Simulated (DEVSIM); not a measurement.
Structure: Cr/Ta2O5/p-Si capacitor, at 300 K.

```tsv
layer (left to right)	material	thickness (nm)	Na (cm⁻³)
1	Ta2O5	28.0	-
2	Si	620	8.7e17
```

Metal gate on the left, work function 4.5 eV. Fixed charge at the semiconductor interface 3.7e10 cm⁻² (in units of +e); no interface traps.

This is a model device: material constants are rounded textbook-type values typed into the input, and sizes, dopings and lifetimes were drawn at random. Values at 300 K.

```csv
parameter,Ta2O5,Si
gap (eV),4.4,1.124
affinity (eV),3.3,4.05
permittivity,24,11.7
Nc (cm⁻³),-,2.86e19
Nv (cm⁻³),-,3.1e19
```

DEVSIM, 1D Poisson equation in equilibrium, Boltzmann statistics, complete ionisation; no quantum confinement or tunnelling. Metal contacts follow the ideal Schottky-Mott rule: no Fermi-level pinning, no interface dipoles.

The interface trap density was swept, all else fixed.

```json
[
 {"interface trap density (cm^-2 eV^-1)": "0", "minimum of the low-frequency capacitance (μF/cm²)": "0.217", "threshold voltage (band bending 2φF) (V)": "1.04", "flat-band voltage (V)": "-0.59"},
 {"interface trap density (cm^-2 eV^-1)": "1e10", "minimum of the low-frequency capacitance (μF/cm²)": "0.218", "threshold voltage (band bending 2φF) (V)": "1.04", "flat-band voltage (V)": "-0.59"},
 {"interface trap density (cm^-2 eV^-1)": "1e11", "minimum of the low-frequency capacitance (μF/cm²)": "0.225", "threshold voltage (band bending 2φF) (V)": "1.04", "flat-band voltage (V)": "-0.60"},
 {"interface trap density (cm^-2 eV^-1)": "3e11", "minimum of the low-frequency capacitance (μF/cm²)": "0.240", "threshold voltage (band bending 2φF) (V)": "1.05", "flat-band voltage (V)": "-0.63"},
 {"interface trap density (cm^-2 eV^-1)": "1e12", "minimum of the low-frequency capacitance (μF/cm²)": "0.288", "threshold voltage (band bending 2φF) (V)": "1.09", "flat-band voltage (V)": "-0.74"},
 {"interface trap density (cm^-2 eV^-1)": "2e12", "minimum of the low-frequency capacitance (μF/cm²)": "0.343", "threshold voltage (band bending 2φF) (V)": "1.14", "flat-band voltage (V)": "-0.88"}
]
```

From the first row to the last the minimum of the low-frequency capacitance goes from 0.217 to 0.343. From the first row to the last the threshold voltage (band bending 2φF) goes from 1.04 to 1.14.
